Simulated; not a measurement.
Start from GaP in the zinc blende structure (space group F-43m, No. 216; a = 5.506 Å). Axes: x, y, z lie along the cube axes.

(Cell as relaxed with PBE.)

Levels (PAW, earlier PAW set): PBE (420 eV, no SOC); r2SCAN (500 eV, without spin-orbit coupling).

Each level relaxes its own structure.

```
base                      PBE    r2SCAN
-------------------  --------  --------
volume per atom      20.87 Å³  20.25 Å³
lattice parameter a   5.506 Å   5.452 Å
band gap              1.58 eV   1.85 eV
```

The change: compressive biaxial strain of 0.70 % in the plane normal to [111], as in epitaxy on a mismatched substrate; the out-of-plane cell vector and the atoms relax.

```csv
quantity,PBE,r2SCAN
mean in-plane stress (compression positive),+1.3 GPa,+1.5 GPa
"valley order (the lowest conduction-band minima on the path, energy above the VBM, named in the base's zone)","L along [1-11] 1.56 eV; a point along [100], about 1.0 Å⁻¹ from Γ 1.60 eV; Γ 1.64 eV; L along [111] 1.69 eV","a point along [100], about 1.0 Å⁻¹ from Γ 1.80 eV; L along [1-11] 2.02 eV; L along [111] 2.16 eV; Γ 2.42 eV"
"valence-band top at Γ (three highest levels, from the VBM)","0.00, 0.00, -0.07 eV","0.00, 0.00, -0.08 eV"
```

PBE's in-plane stress lies 0.2 GPa below r2SCAN's; they order the valleys differently. Neither level is exact; r2SCAN is the comparison here, not a measurement.

Stability against distortions was not tested.
